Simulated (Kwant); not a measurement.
Kwant, Hückel tight-binding model, one pz orbital an atom, one spin, coherent transport at 0 K. Conductance is in e²/h.

System: π system c1ccncc1 between two chain leads. The π system is taken as planar. Atoms are numbered from 0 in the order of the SMILES. Site energies (eV, carbon 0): [0.0, 0.0, 0.0, -1.5, 0.0, 0.0]. Bonds (i, j, β in eV): (0,1,-3) (1,2,-3) (2,3,-3) (3,4,-3) (4,5,-3) (5,0,-3). Leads: chains of hopping −4.5 eV, joined by −0.6 eV to atoms 2 and 4.

Site energies and bond integrals are typed Hückel values.

Sweep values stay those of the base run.

One input was changed, with this effect: transmission at E = 0 4.4e-5 → < 1e-12.

### Question
Which change was it?
(A) contacts moved from atoms [2, 4] to [0, 1]
(B) contacts moved from atoms [2, 4] to [1, 4]
(C) contacts moved from atoms [2, 4] to [1, 5]
(D) contacts moved from atoms [2, 4] to [0, 2]
(E) contacts moved from atoms [2, 4] to [1, 2]

### Answer
C, contacts moved from atoms [2, 4] to [1, 5]
